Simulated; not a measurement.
**What 3 layers does to NiTe2**

Consider NiTe2 in the CdI2 type structure (space group P-3m1, No. 164; a = 3.849 Å, c = 5.282 Å; non-magnetic; layered, stacked along the Cartesian z axis).

One thing is altered: a free-standing slab of 3 layers (9 atoms, 3 a layer) is cut normal to the stacking axis, with 15 Å of vacuum and the in-plane cell relaxed.

The values are results of r2SCAN+rVV10, no spin-orbit coupling, not measurements. Settings: 14×14×1 k-points, 0.05 eV Fermi–Dirac smearing, for the changed cell.

The layer's space group (with vacuum) amounts to P-3m1 (No. 164) and the shortest interatomic distance decreases by 0.0167 Å (2.575 Å → 2.559 Å). The band gap stays zero and the excess energy per area of both faces (slab less bulk energy over the cell's area: twice a surface energy) is 0.6 J/m² (uncertain by up to 0.1 J/m²). The thickness between the outermost nuclei comes out as 13.26 Å and the in-plane lattice parameter a drops by 0.0296 Å (3.849 Å → 3.820 Å).

The excess energy carries the mismatch between the slab's and the bulk's meshes. No phonon test of stability was made. Starting moments died away, wholly or in part, for the base; another magnetic solution may exist. The final runs are not spin-polarised.
